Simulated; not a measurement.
The reference is YZnCuP2 (space group P3m1, No. 156; a = 3.9190 Å, c = 6.4527 Å; a cell from a computed database, its experimental status unchecked).

Computed with DFT with PBEsol, PAW potentials and a 420 eV plane-wave cutoff, no spin-orbit coupling, earlier PAW set.

For the base:

The pressure comes out as 0.0 GPa and the band gap comes out as zero.

One thing is altered: every lattice vector is stretched by 0.24 %; the atoms relax in the strained cell.

Problem. Predict the new pressure, energy relative to the base and band gap.

Solution. The pressure (mean of the normal stresses, compression positive) goes from zero to -0.7 GPa; the energy hardly moves; the band gap remains zero.

Whether these cells are dynamically stable was not tested. The final runs are not spin-polarised. A zero or small gap of YZnCuP2 can be the functional's error rather than a property of the material.
